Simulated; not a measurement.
Reference: ZnSe (P6_3mc), PBEsol with spin-orbit coupling, rigid bands (plane waves, PAW); axes and stresses refer to this cell.

```yaml
crystal:
  lattice:
    - [3.97607, 0.00000, 0.00000]
    - [-1.98803, 3.44338, 0.00000]
    - [0.00000, 0.00000, 6.53303]
  atoms:
    - { symbol: Zn, position: [0.33333, 0.66667, 0.00049] }
    - { symbol: Zn, position: [0.66667, 0.33333, 0.50049] }
    - { symbol: Se, position: [0.33333, 0.66667, 0.37451] }
    - { symbol: Se, position: [0.66667, 0.33333, 0.87451] }
```

* **electron mass along x**: 0.108 mₑ
* **Seebeck coefficient, n-type 1e19 cm⁻³**: -66 μV/K
* **hole mass along z**: 1.22 mₑ

### Question
Change: hydrostatic pressure 2 GPa. What happens to electron mass along x, Seebeck coefficient, n-type 1e19 cm⁻³, hole mass along z?

### Answer
electron mass along x rises to 0.114 mₑ; Seebeck coefficient, n-type 1e19 cm⁻³ increases in size to -69 μV/K; hole mass along z moves little, to 1.22 mₑ.

### Question
Change: hydrostatic pressure 5 GPa. What happens to electron mass along x, Seebeck coefficient, n-type 1e19 cm⁻³, hole mass along z?

### Answer
electron mass along x grows to 0.122 mₑ; Seebeck coefficient, n-type 1e19 cm⁻³ increases in size to -73 μV/K; hole mass along z moves little, to 1.23 mₑ.

Masses are for dilute carriers at 300 K, harmonic means over directions unless an axis is named. Seebeck coefficients are for the stated density at 300 K, with one relaxation time for all states and whether or not that doping can be reached. Stresses and pressures are the targets of the relaxation.  The structure type is held under load, also where the real crystal would transform.

ZnSe (P6_3mc) is not the form stable at room temperature and pressure; it is a metastable, high-pressure, high- or low-temperature or hypothetical form.
